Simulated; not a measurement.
# (CdSe)15/(CdTe)3 zinc blende (111) superlattice on CdSe (CdSe held in this type, which need not be the stable form)

A (111) superlattice of 15 double layers of CdSe and 3 of CdTe (both in the zinc blende type), in-plane lattice that of CdSe; the cell holds Cd18Se15Te3 (CdSe held in this type, which need not be the stable form).

Method: PBE (plane waves to 420 eV, PAW). No spin–orbit coupling; with elements this heavy it can move edges by tenths of an eV. Its k-point mesh 6×6×1, Fermi–Dirac width 0.01 eV.

| Property | Value |
|---|---|
| period | 65.73 Å |
| in-plane lattice vector | 4.381 Å |
| strain of bulk CdTe held on this lattice, in plane and along the normal | -6.40 %, then +5.11 % |
| PBE gap of the superlattice over the mesh and listed points off it | under 0.05 eV, a closing that PBE's small gaps can cause |

```xyz
36
Lattice="4.3813 0.0000 0.0000 -2.1906 3.7943 0.0000 0.0000 0.0000 65.7314" Properties=species:S:1:pos:R:3 pbc="T T T"
Cd     0.0000     0.0000     0.0876
Se     0.0000     0.0000     2.7429
Cd     0.0000     2.5295     3.6507
Se     0.0000     2.5295     6.3220
Cd     2.1906     1.2648     7.2275
Se     2.1906     1.2648     9.9005
Cd     0.0000     0.0000    10.8028
Se     0.0000     0.0000    13.4780
Cd     0.0000     2.5295    14.3787
Se     0.0000     2.5295    17.0560
Cd     2.1906     1.2648    17.9552
Se     2.1906     1.2648    20.6345
Cd     0.0000     0.0000    21.5323
Se     0.0000     0.0000    24.2131
Cd     0.0000     2.5295    25.1094
Se     0.0000     2.5295    27.7917
Cd     2.1906     1.2648    28.6865
Se     2.1906     1.2648    31.3700
Cd     0.0000     0.0000    32.2631
Se     0.0000     0.0000    34.9479
Cd     0.0000     2.5295    35.8393
Se     0.0000     2.5295    38.5253
Cd     2.1906     1.2648    39.4152
Se     2.1906     1.2648    42.1025
Cd     0.0000     0.0000    42.9909
Se     0.0000     0.0000    45.6797
Cd     0.0000     2.5295    46.5660
Se     0.0000     2.5295    49.2566
Cd     2.1906     1.2648    50.1409
Se     2.1906     1.2648    52.8340
Cd     0.0000     0.0000    53.7242
Te     0.0000     0.0000    56.5904
Cd     0.0000     2.5295    57.7735
Te     0.0000     2.5295    60.6095
Cd     2.1906     1.2648    61.8008
Te     2.1906     1.2648    64.6284
```
